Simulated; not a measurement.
Consider KNbO₃ in the cubic perovskite structure (space group Pm-3m, No. 221; a = 3.987 Å). Axes: x, y, z lie along the cube axes.

Structures relaxed with PBEsol/PAW, no spin-orbit coupling, earlier PAW set.

Base:

Simulated powder pattern, Cu Kα1, λ = 1.54056 Å (kinematic, ideal powder, no thermal factors, no anomalous dispersion; the 8 strongest lines at most, above 2 %, up to 2θ = 90°):

```csv
2θ (°),I/Imax (%),hkl
22.28,44,(100)
31.71,100,(110)
45.46,41,(200)
51.19,18,(210)
56.49,37,(211)
66.25,23,(220)
70.85,8.4,(221)
75.32,16,(310)
```

Modification: tensor shear ε_xy = +0.79 % (engineering shear γ = 0.0158); the atoms relax in the strained cell.

After the change:

Simulated powder pattern, Cu Kα1, λ = 1.54056 Å (kinematic, ideal powder, no thermal factors, no anomalous dispersion; the 8 strongest lines at most, above 2 %, up to 2θ = 90°):

```csv
2θ (°),I/Imax (%),hkl
22.28,67,(001)
31.46,26,(110)
31.72,100,(101)
31.97,24,(1 -1 0)
45.47,62,(002)
56.17,19,(211)
56.82,18,(2 -1 1)
66.26,23,(202)
```

The indices refer to the base's conventional cell; one index is shown for lines that coincide. The space group is now Cmmm (No. 65).

Stability against distortions was not tested. Many cubic perovskites are stable only at high temperature; tilts and polar distortions were not tested. This is not the structure that KNbO3 has at room temperature and ambient pressure.
